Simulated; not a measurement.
Starting structure for S on the 1x1 (0001) surface of hcp Ru, one in a 1x1 cell, started at the site 'hollow Ru-Ru-Ru'.

```
CELL_PARAMETERS angstrom
      2.72140     0.00000     0.00000
     -1.36070     2.35680     0.00000
      0.00000     0.00000    25.50000
ATOMIC_POSITIONS crystal
  Ru 0.66667 0.33333 0.37633
  Ru 0.33333 0.66667 0.45766
  Ru 0.66667 0.33333 0.54234
  Ru 0.33333 0.66667 0.62367
  S  0.00000 0.00000 0.70367
```

Computed with PBE (plane waves to 420 eV, PAW).

Set-up: 5 atoms, 6.3 Å thick at the start under the adsorbate (thin: gaps and levels are the slab's own); mesh 12x12x1; 0.1 eV smearing; dipole correction on; 2 atoms held, the rest relaxed; start symmetry kept, larger cells not searched; no spin, no spin-orbit, no U, no dispersion correction. Held atoms (counted from 1): 1, 2.

Which atoms move most when this structure relaxes, how far, and what energy is gained?

the energy falls by 0.32 eV. At the end it is bonded to 3 Ru. In PBE this state lies 0.04 eV over the lowest of the starts that converged ('hollow Ru-Ru-Ru over Ru at depth 2.1 Å'). Moves over a fifth of the largest (Å, atoms counted from 1):

| atom | Δx | Δy | Δz |
|---|---|---|---|
| Ru4 | 0.00 | 0.00 | 0.16 |
| S5 | 0.00 | 0.00 | -0.15 |

Path of the relaxation:

| step | E − E_final (eV) | largest force component (eV/Å) |
|---|---|---|
| 1 | 0.316 | 1.939 |
| 2 | 0.104 | 1.178 |
| 3 | 0.078 | 1.483 |
| 4 | 0.018 | 0.480 |
| 5 | 0.014 | 0.471 |
| 6 | 0.000 | 0.005 |
| 7 | 0.000 | 0.006 |
